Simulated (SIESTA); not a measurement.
```
CELL_PARAMETERS angstrom
      2.82957     0.00000     0.00000
     -0.01302     2.83428     0.00000
      0.00000     0.00000    31.08207
ATOMIC_POSITIONS crystal
  Au 0.22016 0.18824 0.29716
  Au 0.74939 0.71010 0.22521
  Au 0.81407 0.76791 0.45637
  Au 0.34330 0.28977 0.38442
  Au 0.40798 0.34758 0.61558
  Au 0.93721 0.86944 0.54363
  Au 0.00189 0.92725 0.77479
  Au 0.53112 0.44911 0.70285
```

Computed with LDA PW92, numerical atomic orbitals DZP, PseudoDojo LDA standard norm-conserving potentials (rewritten from UPF to PSML) in SIESTA 5.4.2.

The set-up and first iterations of a SIESTA log for a (001) slab of Au (cut from a triclinic parent of space group no. 2, not from the usual fcc gold; 8 atoms in the cell):

```
reinit: Reading from file input.fdf

reinit: System Name: Au
reinit: System Label: siesta

coor:   Atomic-coordinates input format  =     Cartesian coordinates
coor:                                            (in Bohr units)

siesta: Atomic coordinates (Bohr) and species
siesta:      1.17261   1.00823  17.45388  1        1
siesta:      3.98959   3.80331  13.22807  1        2
siesta:      4.33405   4.11294  26.80539  1        3
siesta:      1.82852   1.55201  22.57953  1        4
siesta:      2.17299   1.86164  36.15708  1        5
siesta:      4.98996   4.65673  31.93122  1        6
siesta:     -0.01268   4.96635  45.50854  1        7
siesta:      2.82890   2.40543  41.28273  1        8

siesta: System type = slab

initatomlists: Number of atoms, orbitals, and projectors:      8   152   200

siesta: ******************** Simulation parameters ****************************
redata: Spin configuration                          = none
   [... lines left out ...]
diag: Parallel block-size                           = 64
diag: Parallel distribution                         =     1 x     1
diag: Used triangular part                          = Lower
diag: Absolute tolerance                            =  0.100E-15
diag: Orthogonalization factor                      =  0.100E-05
diag: Memory factor                                 =  1.0000

superc: Internal auxiliary supercell:     5 x     5 x     1  =      25
superc: Number of atoms, orbitals, and projectors:    200   3800   5000

                        Begin FIRE opt. move =      0

superc: Internal auxiliary supercell:     5 x     5 x     1  =      25
superc: Number of atoms, orbitals, and projectors:    200   3800   5000

outcell: Unit cell vectors (Ang):
        2.829567    0.000000    0.000000
       -0.013020    2.834281    0.000000
        0.000000    0.000000   31.082075

outcell: Cell vector modules (Ang)   :    2.829567    2.834311   31.082075
outcell: Cell angles (23,13,12) (deg):     90.0000     90.0000     90.2632
outcell: Cell volume (Ang**3)        :    249.2717
new_DM -- step:     1
Initializing Density Matrix...

Attempting to read DM from file... Failed...
DM filled with atomic data:

InitMesh: MESH = 32 x 32 x 360 = 368640
InitMesh: Mesh cutoff (required, used) =   350.000   352.303 Ry

stepf: Methfessel-Paxton step function
       Using Hermite-Gauss polynomials of order  0
        iscf     Eharris(eV)        E_KS(eV)     FreeEng(eV)     dDmax    Ef(eV) dHmax(eV)
   scf:    1   -31966.358153   -32056.173907   -32056.223144  1.992278 -0.556907 40.415755
   scf:    2   -27103.053467   -30486.408653   -30486.496546  3.882091 -2.239880326.229289
   scf:    3   -31498.866876   -32056.538029   -32056.586420  4.725851 -2.222583 66.434680
   scf:    4   -32054.346909   -32078.199916   -32078.213713  0.563231 -2.737611 51.651154
   scf:    5   -32067.558858   -32089.556565   -32089.564489  0.218998 -2.933526 39.046155
```

Problem. The FIRE relaxation may take 40 steps at a fixed cell and aims at forces below 0.02 eV/Å. Will this run converge, and how will it end?

Solution. The SCF cycle converges, but the relaxation ended unconverged: it used up its 40 steps with a largest force of still 0.34 eV/Å. It gives no final result for the task that was set. The log goes on:

```
   [... 11 lines left out ...]
   scf:   17   -32106.560143   -32106.560146   -32106.571261  0.000120 -3.466668  0.007920
   scf:   18   -32106.560146   -32106.560146   -32106.571262  0.000161 -3.467222  0.002305
   scf:   19   -32106.560146   -32106.560146   -32106.571262  0.000050 -3.467259  0.002918
   scf:   20   -32106.560146   -32106.560146   -32106.571262  0.000026 -3.467421  0.000958
SCF Convergence by DM+H criterion
max |DM_out - DM_in|         :     0.0000259986
max |H_out - H_in|      (eV) :     0.0009583170
SCF cycle converged after 20 iterations

Using DM_out to compute the final energy and forces

siesta: E_KS(eV) =           -32106.5601

siesta: E_KS - E_eggbox =    -32106.5601

siesta: Atomic forces (eV/Ang):
     1   -0.043416   -0.049594   -0.324357
     2   -0.040033   -0.047469    1.253193
     3   -0.087294   -0.095843   -0.374742
     4    0.054036    0.080689    0.172127
     5   -0.047907   -0.034811   -0.174070
     6    0.091639    0.056481    0.374444
     7    0.043197    0.010065   -1.255809
     8    0.051636    0.066359    0.327215
   Tot    0.021858   -0.014124   -0.001999
   Max    1.255809
   Res    0.395757    sqrt( Sum f_i^2 / 3N )
   Max    1.255809    constrained

Stress tensor Voigt[x,y,z,yz,xz,xy] (kbar):      109.87      107.41      113.16       -6.16       -7.08       -1.86
   [... lines left out ...]
outcell: Cell volume (Ang**3)        :    249.2717
        iscf     Eharris(eV)        E_KS(eV)     FreeEng(eV)     dDmax    Ef(eV) dHmax(eV)
siesta: FreeEng =    -32107.972920
siesta: Cell volume =        249.271652 Ang**3
siesta:         -34.32183088        -34.36107605  kBar
   [... lines left out ...]

Mulliken Atomic Populations:
Atom #   charge [q] valence [e]  Species
     1    -0.010146   19.010146  Au
     2     0.012746   18.987254  Au
     3     0.012154   18.987846  Au
     4    -0.014798   19.014798  Au
     5    -0.015503   19.015503  Au
     6     0.013053   18.986947  Au
     7     0.013542   18.986458  Au
     8    -0.011048   19.011048  Au
 Total     0.000000

siesta: Electric dipole (a.u.)  =    0.000000    0.000000    0.000813
siesta: Electric dipole (Debye) =    0.000000    0.000000    0.002066
```

The starting cell comes from a database of computed structures (which also holds hypothetical and non-ambient phases and stackings), without a prior relaxation at this level. The slab is cut from that crystal, and its faces start unrelaxed. Its lattice was rescaled by up to half a per cent. Values carry the incompleteness of an atom-centred basis.

The run was DFT, LDA PW92, numerical atomic orbitals DZP, PseudoDojo LDA standard norm-conserving potentials (rewritten from UPF to PSML). Main settings of its input:

```
key                                      value
---------------------  -----------------------
XC.functional                              LDA
XC.authors                                PW92
potentials             PseudoDojo LDA standard
PAO.BasisSize                              DZP
PAO.EnergyShift                        0.01 Ry
MeshCutoff                              350 Ry
kgrid.MonkhorstPack                      5 5 1
OccupationFunction                          MP
OccupationMPOrder                            0
ElectronicTemperature                1160.45 K
MaxSCFIterations                           150
SCF.Mixer.Method                         Pulay
```
